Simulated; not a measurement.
A 47-atom cell of Ru vacancy + Ni on the Ru site in hcp Ru, charge 0, off equilibrium (a step of a relaxation). These are PBE, PAW (plane waves to 420 eV) values and carry that method's errors. 4×4×4 shifted k-points, no spin polarisation. The relaxation began from host sites. No random moves were made, so the site's symmetry is held.

```
47
Lattice="8.164 0.000 0.000 0.000 9.427 0.000 0.000 0.000 8.586" Properties=species:S:1:pos:R:3 pbc="T T T"
Ni     0.000     3.148     3.228
Ru     1.316     0.823     3.207
Ru     1.336     3.892     1.076
Ru     0.000     1.606     5.366
Ru     0.000     3.089     7.516
Ru     1.317     0.804     7.511
Ru     1.337     3.920     5.382
Ru     0.000     6.283     1.074
Ru     0.000     7.880     3.217
Ru     1.349     5.482     3.229
Ru     1.349     8.664     1.066
Ru     0.000     6.290     5.371
Ru     0.000     7.878     7.509
Ru     1.356     5.485     7.518
Ru     1.360     8.668     5.358
Ru     2.744     1.564     1.065
Ru     2.718     3.134     3.222
Ru     4.082     0.781     3.220
Ru     4.082     3.929     1.075
Ru     2.707     1.570     5.362
Ru     2.703     3.135     7.519
Ru     4.082     0.788     7.504
Ru     4.082     3.913     5.370
Ru     2.678     6.281     1.077
Ru     2.695     7.856     3.215
Ru     4.082     5.494     3.222
Ru     4.082     8.631     1.072
Ru     2.713     6.284     5.367
Ru     2.712     7.856     7.511
Ru     4.082     5.492     7.511
Ru     4.082     8.645     5.364
Ru     5.420     1.564     1.065
Ru     5.446     3.134     3.222
Ru     6.848     0.823     3.207
Ru     6.829     3.892     1.076
Ru     5.458     1.570     5.362
Ru     5.461     3.135     7.519
Ru     6.847     0.804     7.511
Ru     6.827     3.920     5.382
Ru     5.486     6.281     1.077
Ru     5.469     7.856     3.215
Ru     6.816     5.482     3.229
Ru     6.815     8.664     1.066
Ru     5.451     6.284     5.367
Ru     5.452     7.856     7.511
Ru     6.808     5.485     7.518
Ru     6.804     8.668     5.358
```

Q: Which atoms (counted from 1) feel the largest forces, and how much energy is released by the end of this relaxation?

A: 
| atom | Fx | Fy | Fz | size (eV/Å) |
|---|---|---|---|---|
| Ru5 | 0.00 | 0.24 | 0.08 | 0.25 |
| Ru6 | 0.15 | -0.11 | 0.05 | 0.20 |
| Ru38 | -0.15 | -0.11 | 0.05 | 0.20 |
| Ru21 | 0.13 | 0.10 | -0.01 | 0.17 |
| Ru37 | -0.13 | 0.10 | -0.01 | 0.17 |
Relaxation lowers the energy by 0.020 eV.
